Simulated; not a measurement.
# Al interstitial (rock-salt TiN host)

Computed with PBE, PAW (plane waves to 420 eV). Cell and caveats: 64-site cell; 4×4×4 shifted k-points; start: void with 4N4Ti nearest; no Hubbard U; finite-size errors of tenths of an eV; the relaxation kept the symmetry of the starting site; relaxed from one start, so a lower configuration may exist.

Neighbours after relaxation, in Å: of the Al atom: N 1.80, N 1.80, N 1.80, N 1.80.

Formation energies E_f are those of the neutral cell. Chemical conditions: N-rich (Δμ(Al) = -2.74 eV, bounded by wurtzite AlN; only phases computed here count, gases as isolated molecules at 0 K); Ti-rich (Δμ(Al) = -1.26 eV, bounded by Ti2AlN (P6_3/mmc); only phases computed here count, gases as isolated molecules at 0 K). Reference phases: Al: fcc Al.

The name describes the start; the neighbours show where the added atom ended.

| charge | moment (μB) | point group | largest move off a lattice site (Å) | E_f, N-rich (eV) | E_f, Ti-rich (eV) |
|---|---|---|---|---|---|
| 0 | not spin-polarised | Td | 0.44 | 10.61 | 9.13 |

Point groups are those of the whole cell at tolerances of 0.03 and 0.1 Å ("near" where only the looser one holds); none is given for unsettled states.
